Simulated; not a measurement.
The parent structure is HgTe in the zinc blende structure (space group F-43m, No. 216; a = 6.573 Å). Axes: x, y, z lie along the cube axes.

Level of theory: r2SCAN, PAW, 500 eV (spin-orbit coupling left out).

For the base:

| Item | Value |
|---|---|
| Band gap | zero |

One thing is altered: biaxial strain +0.42 %, plane normal [111], relaxed out of plane (Cartesian); in-plane vectors clamped, the third vector and the atoms free.

Question: How does this affect the band gap?

Answer: A small gap of about 0.02 eV opens, as the strain lifts the degeneracy of the band edges at Γ.

Spin-orbit coupling, missing from the scalar runs, can matter with Hg and Te. Whether these cells are dynamically stable was not tested. The final runs are not spin-polarised. The small gap is below the smearing width of 0.05 eV, and its size can change with spin-orbit coupling. The zero gap of unstrained HgTe is a property of the material: cubic symmetry holds its band edges together at Γ.
